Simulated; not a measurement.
Levels about the gap of amorphous Ge18O36 (54 atoms in a cell of 882 Å³, 3.55 g/cm³; zone centre alone, so wide bands show as single levels with stretches between that a denser mesh fills), at the geometry that PBE relaxed, where it gives 0.0 GPa on a denser mesh. The participation number counts the atoms over which a state spreads; weights are charges in smoothed Voronoi cells. The levels come from a single point, so bond lengths are those of that geometry. Method of the levels: r2SCAN, scalar-relativistic without spin-orbit coupling. Sampling: the zone centre alone; Fermi-Dirac width 0.02 eV; no spin polarisation. At PBE the levels at the filled edge of the gap are localised (band-tail or defect states), and the nearest spread-out levels lie 2.9 eV apart at the zone centre.

A CHGNet melt-quench gave the starting glass, which DFT then relaxed. O atoms were pushed apart under 1.9 Å during the dynamics, to hinder bonds among them. The hot cell started wider than the set density and was brought back towards it in steps. It is the lowest in DFT energy of 2 quenches. It is a model cell: composition and starting density were chosen by hand, and all elements were melted together. No dispersion term was used. Its density started from a set value of 3.71 and ended at 3.55 g/cm³. The simulated quench (nominally 84 K/ps over its main leg) is rapid and tends to freeze in more defects than a deposited or slowly cooled glass has. A cell of this size samples the disorder only roughly. Volume and shape were free in the relaxation.

| E - E(highest filled), eV | filling | participation number | largest on | weight O | weight Ge |
|---|---|---|---|---|---|
| -0.53 | filled | 11.6 | O, 2 neighbours | 0.96 | 0.04 |
| -0.47 | filled | 12.4 | O, 3 neighbours | 0.95 | 0.05 |
| -0.40 | filled | 10.2 | O, 2 neighbours | 0.96 | 0.04 |
| -0.35 | filled | 10.5 | O, 2 neighbours | 0.96 | 0.04 |
| -0.33 | filled | 7.7 | O, 2 neighbours | 0.96 | 0.04 |
| -0.13 | filled | 4.3 | O, 2 neighbours | 0.97 | 0.03 |
| 0.00 | filled | 4.3 | O, 3 neighbours | 0.96 | 0.04 |
| 3.01 | empty | 47.4 | Ge, 4 neighbours | 0.61 | 0.39 |
| 4.44 | empty | 33.3 | Ge, 4 neighbours | 0.56 | 0.44 |
| 4.89 | empty | 31.7 | Ge, 4 neighbours | 0.58 | 0.42 |
| 5.07 | empty | 34.4 | Ge, 4 neighbours | 0.56 | 0.44 |
| 5.20 | empty | 24.5 | Ge, 4 neighbours | 0.57 | 0.43 |
| 5.41 | empty | 31.5 | Ge, 4 neighbours | 0.58 | 0.42 |
| 5.63 | empty | 29.9 | Ge, 4 neighbours | 0.59 | 0.41 |

Most localised among these is the filled level at +0.00 eV, on a O atom, which has 3 neighbours (Ge 1.77 Å, Ge 1.94 Å, Ge 2.22 Å).
